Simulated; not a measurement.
**A computed series for BP: response to strain**

Take BP in the zinc blende structure (space group F-43m, No. 216) as the base.

```
CELL_PARAMETERS angstrom
      0.00000     2.26010     2.26010
      2.26010     0.00000     2.26010
      2.26010     2.26010     0.00000
ATOMIC_POSITIONS crystal
  P  0.75000 0.75000 0.75000
  B  0.00000 0.00000 0.00000
```

Cartesian axes are those of the cell as printed.

Strains are applied to the cell and any free atomic positions relax; under biaxial strain the out-of-plane vector relaxes too.

Levels (PAW): PBEsol (420 eV, no SOC); r2SCAN (500 eV, scalar-relativistic without spin-orbit coupling); HSE06 (420 eV, no SOC).

Band gaps by level, all at the geometries relaxed with PBEsol:

| case | PBEsol | r2SCAN | HSE06 |
|---|---|---|---|
| base | 1.11 eV | 1.40 eV | 1.94 eV |
| biaxial strain +0.77 %, plane normal [001], relaxed out of plane | 0.98 eV | 1.25 eV | 1.79 eV |
| biaxial strain +1.74 %, plane normal [111], relaxed out of plane | 1.03 eV | 1.31 eV | 1.86 eV |
| uniaxial strain ε_xx = −1.18 % | 0.92 eV | 1.19 eV | 1.74 eV |
| uniaxial strain ε_yy = −0.89 % | 0.97 eV | 1.24 eV | 1.79 eV |
| strain tensor (xx, yy, zz, yz, xz, xy) = (+1.35, +0.35, −0.26, +1.35, −0.31, −1.29) % | 0.79 eV | 1.06 eV | 1.62 eV |

Single points use the geometry relaxed with PBEsol. HSE06 was sampled on its mesh, a few special points and the semilocal edge points, so its gap is an upper bound. No phonon test of stability was made.
